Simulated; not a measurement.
# Effect of Tl on a Au site on Cu3Au

The parent structure is a 16-atom supercell of Cu3Au in the Cu3Au type structure (space group Pm-3m, No. 221; a = 3.735 Å) at its relaxed geometry.

One thing is altered: a neutral Tl on a Au site, atoms relaxed at fixed cell, starting from a slightly rattled geometry.

Computed with r2SCAN, spin-orbit coupling left out. k-mesh 7×7×7 (Γ-centred); smearing 0.05 eV (Fermi–Dirac).

```csv
quantity,base,changed,shift
pressure,-0.1 GPa,4.2 GPa,+4.35 GPa
largest displacement of a host atom from its site in the perfect cell,–,0.03 Å,–
mean distance from the defect site to its nearest host atoms,2.64 Å,2.67 Å,+0.03 Å
```

The cell is small, so the values are those of an ordered compound at a high defect concentration; dilute-limit values will differ. The final runs are not spin-polarised. The defect cell is not spin-polarised.
